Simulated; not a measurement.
Base system: HgSe in the zinc blende structure (space group F-43m, No. 216; a = 6.183 Å). Axes: x, y, z lie along the cube axes.

Level of theory: r2SCAN (plane waves to 500 eV, PAW, spin-orbit coupling left out).

Base values:

Pressure: 0.0 GPa

Now apply this change: the cell is stretched by 0.85 % along y with no lateral relaxation, atoms relaxed at fixed cell.

Q: How does this affect the pressure and energy relative to the base?

A: The pressure (mean of the normal stresses, compression positive) goes from zero to -0.4 GPa; the energy rises by 0.4 meV/atom.

A case with no gap was solved on a k-mesh chosen for an insulator, which is coarse for it. The cells carry an imposed strain or load. Whether these cells are dynamically stable was not tested. The final runs are not spin-polarised.

The program is a quantum-chemistry and plane-wave code.
